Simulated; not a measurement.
Consider a 24-atom cell of (Hf,Si)O2 started in the polar orthorhombic (Pca2_1) structure, site fractions Hf 0.625, Si 0.375, short-range order +0.20 among the nearest mixed sites (0 is random, a negative value favours unlike neighbours), space group P1 at the end. Its start:

```yaml
crystal:
  lattice:
    - [5.39450, -0.08270, 0.05551]
    - [-0.16365, 9.37291, -0.17857]
    - [0.04742, -0.09092, 5.01492]
  atoms:
    - { symbol: Hf, position: [0.55877, 0.39965, 0.34488] }
    - { symbol: Si, position: [0.54317, 0.87971, 0.24329] }
    - { symbol: Hf, position: [0.96651, 0.38707, 0.83078] }
    - { symbol: Hf, position: [0.92297, 0.84447, 0.75478] }
    - { symbol: Hf, position: [0.45447, 0.12035, 0.79696] }
    - { symbol: Si, position: [0.41325, 0.62026, 0.81958] }
    - { symbol: Hf, position: [0.02726, 0.11483, 0.31106] }
    - { symbol: Si, position: [0.12370, 0.63481, 0.28032] }
    - { symbol: O, position: [0.90119, 0.49932, 0.18190] }
    - { symbol: O, position: [0.79815, 0.97713, 0.08684] }
    - { symbol: O, position: [0.65357, 0.52068, 0.68658] }
    - { symbol: O, position: [0.63841, 0.97015, 0.54551] }
    - { symbol: O, position: [0.13513, 0.00969, 0.63456] }
    - { symbol: O, position: [0.20560, 0.52876, 0.58495] }
    - { symbol: O, position: [0.33697, 0.99432, 0.12465] }
    - { symbol: O, position: [0.35374, 0.52030, 0.09489] }
    - { symbol: O, position: [0.32465, 0.24954, 0.50604] }
    - { symbol: O, position: [0.37189, 0.75004, 0.40181] }
    - { symbol: O, position: [0.15642, 0.23495, 0.00112] }
    - { symbol: O, position: [0.14038, 0.71063, 0.94862] }
    - { symbol: O, position: [0.66147, 0.27024, 0.01595] }
    - { symbol: O, position: [0.59344, 0.76034, 0.94454] }
    - { symbol: O, position: [0.81559, 0.26007, 0.52357] }
    - { symbol: O, position: [0.90328, 0.74271, 0.40881] }
```

Computed with PBE (plane waves to 420 eV, PAW). Spin–orbit coupling is left out; PBE gaps are too small against experiment. Its k-point mesh 4×2×4, Fermi–Dirac width 0.01 eV.

Problem. Predict the alloy's volume, bond lengths and gap.

Solution. 
* **volume per atom**: 10.58 Å³
* **Hf–O bonds (within 1.22 times the sum of covalent radii)**: 2.194 Å on average, from 1.973 to 2.931 (35)
* **O–Si bonds (within 1.22 times the sum of covalent radii)**: 1.789 Å on average, from 1.694 to 1.941 (16)
* **check of the structure type**: not passed: over a tenth of the atoms count other neighbours than the ideal type within 1.2 times their shortest bond (scaled by covalent radii), so no mixing enthalpy is given
* **PBE gap over the mesh and listed points off it**: 4.56 eV
